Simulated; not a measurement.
# Pt, response to strain

Start from Pt in the fcc (Cu type) structure (space group Fm-3m, No. 225; relaxed with 0.1 eV smearing).

```yaml
crystal:
  lattice:
    - [0.00000, 1.98603, 1.98603]
    - [1.98603, 0.00000, 1.98603]
    - [1.98603, 1.98603, 0.00000]
  atoms:
    - { symbol: Pt, position: [0.00000, 0.00000, 0.00000] }
```

Cartesian axes are those of the cell as printed.

Strains are applied to the cell and any free atomic positions relax; under biaxial strain the out-of-plane vector relaxes too.

Calculations: PBE, spin-orbit coupling left out.

```json
[
 {"biaxial strain, plane normal [111], relaxed out of plane (%)": "0", "out-of-plane strain (%)": "0.00"},
 {"biaxial strain, plane normal [111], relaxed out of plane (%)": "0.42", "out-of-plane strain (%)": "-0.48"},
 {"biaxial strain, plane normal [111], relaxed out of plane (%)": "0.83", "out-of-plane strain (%)": "?"},
 {"biaxial strain, plane normal [111], relaxed out of plane (%)": "1.25", "out-of-plane strain (%)": "-1.40"},
 {"biaxial strain, plane normal [111], relaxed out of plane (%)": "1.67", "out-of-plane strain (%)": "-1.85"},
 {"biaxial strain, plane normal [111], relaxed out of plane (%)": "2.08", "out-of-plane strain (%)": "-2.27"},
 {"biaxial strain, plane normal [111], relaxed out of plane (%)": "2.5", "out-of-plane strain (%)": "-2.70"}
]
```

Question: Fit ε⊥ = −νε + γε² (strains in %) to the rows shown and predict the withheld row.

Answer: Least squares on the printed values gives ν = 1.16 (the biaxial Poisson response) and γ = 0.032 (largest residual 0.00 %); this predicts -0.94 %, and the run gives -0.94 %, in agreement.

No phonon test of stability was made. The final runs are not spin-polarised. Pt lies near a magnetic instability that expansion can trigger; it was not tested.
